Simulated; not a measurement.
Gap of wurtzite MgSe, (10-10) cell, strained to MgS (MgSe held in this type, which need not be the stable form; held in plane at the lattice of MgS), on one geometry relaxed at PBE.

Values marked by level come from r2SCAN (plane waves to 500 eV, PAW); HSE06 (plane waves to 420 eV, PAW). Geometries and values that name no level are of the first. Spin–orbit coupling is left out. Its k-point mesh 8×5×4, Fermi–Dirac width 0.01 eV. HSE06 ran on meshes of its own (5×3×3); its edges and gaps are taken over the mesh and over extra points off it, mostly where PBE has its edges.

```
level   gap (eV)
------  --------
r2SCAN         ?
HSE06       3.44
```

Task: Complete the blanks.

Result: 
- r2SCAN, gap (eV): 3.16
